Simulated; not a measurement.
Start of a relaxation of (SrSnO3)4/(KTaO3)4 cubic perovskite (001) superlattice on KTaO3 (SrSnO3 held in this type, which need not be the stable form; untilted, as the cell's symmetry holds it, where a distortion can lie lower):

```xyz
40
Lattice="4.0246 0.0000 0.0000 0.0000 4.0246 0.0000 0.0000 0.0000 32.7400" Properties=species:S:1:pos:R:3 pbc="T T T"
Sr     0.0000     0.0000     0.0000
O      2.0123     2.0123     0.0000
Sn     2.0123     2.0123     2.0802
O      2.0123     0.0000     2.0802
O      0.0000     2.0123     2.0802
Sr     0.0000     0.0000     4.1604
O      2.0123     2.0123     4.1604
Sn     2.0123     2.0123     6.2406
O      2.0123     0.0000     6.2406
O      0.0000     2.0123     6.2406
Sr     0.0000     0.0000     8.3208
O      2.0123     2.0123     8.3208
Sn     2.0123     2.0123    10.4010
O      2.0123     0.0000    10.4010
O      0.0000     2.0123    10.4010
Sr     0.0000     0.0000    12.4812
O      2.0123     2.0123    12.4812
Sn     2.0123     2.0123    14.5614
O      2.0123     0.0000    14.5614
O      0.0000     2.0123    14.5614
K      0.0000     0.0000    16.6077
O      2.0123     2.0123    16.6077
Ta     2.0123     2.0123    18.6200
O      2.0123     0.0000    18.6200
O      0.0000     2.0123    18.6200
K      0.0000     0.0000    20.6323
O      2.0123     2.0123    20.6323
Ta     2.0123     2.0123    22.6446
O      2.0123     0.0000    22.6446
O      0.0000     2.0123    22.6446
K      0.0000     0.0000    24.6569
O      2.0123     2.0123    24.6569
Ta     2.0123     2.0123    26.6692
O      2.0123     0.0000    26.6692
O      0.0000     2.0123    26.6692
K      0.0000     0.0000    28.6815
O      2.0123     2.0123    28.6815
Ta     2.0123     2.0123    30.6938
O      2.0123     0.0000    30.6938
O      0.0000     2.0123    30.6938
```

The numbers are results of PBE (plane waves to 420 eV, PAW), not measurements. Scalar-relativistic, without spin–orbit coupling; the runs are not spin-polarised. Its k-point mesh 9×9×1, Fermi–Dirac width 0.05 eV.

Held fixed: cell quantities a, b, angles; free forces relaxed under 0.02 eV/Å.

Problem. What does it relax into, and how much energy is released?

Solution. The energy falls by 1.453 eV, and the end has space group P4mm, which the start had and the run cannot lower.

```xyz
40
Lattice="4.0246 0.0000 0.0000 0.0000 4.0246 0.0000 0.0000 0.0000 32.9622" Properties=species:S:1:pos:R:3 pbc="T T T"
Sr     0.0000     0.0000     0.1157
O      2.0123     2.0123    -0.0526
Sn     2.0123     2.0123     2.1022
O      2.0123     0.0000     1.9408
O      0.0000     2.0123     1.9408
Sr     0.0000     0.0000     4.3187
O      2.0123     2.0123     4.1420
Sn     2.0123     2.0123     6.2925
O      2.0123     0.0000     6.1394
O      0.0000     2.0123     6.1394
Sr     0.0000     0.0000     8.5116
O      2.0123     2.0123     8.3332
Sn     2.0123     2.0123    10.4839
O      2.0123     0.0000    10.3304
O      0.0000     2.0123    10.3304
Sr     0.0000     0.0000    12.6986
O      2.0123     2.0123    12.5251
Sn     2.0123     2.0123    14.6701
O      2.0123     0.0000    14.4964
O      0.0000     2.0123    14.4964
K      0.0000     0.0000    16.6632
O      2.0123     2.0123    16.8047
Ta     2.0123     2.0123    18.7190
O      2.0123     0.0000    18.8150
O      0.0000     2.0123    18.8150
K      0.0000     0.0000    20.7778
O      2.0123     2.0123    20.8512
Ta     2.0123     2.0123    22.7707
O      2.0123     0.0000    22.8680
O      0.0000     2.0123    22.8680
K      0.0000     0.0000    24.8330
O      2.0123     2.0123    24.9064
Ta     2.0123     2.0123    26.8276
O      2.0123     0.0000    26.9231
O      0.0000     2.0123    26.9231
K      0.0000     0.0000    28.8678
O      2.0123     2.0123    28.9608
Ta     2.0123     2.0123    30.9031
O      2.0123     0.0000    31.0080
O      0.0000     2.0123    31.0080
```
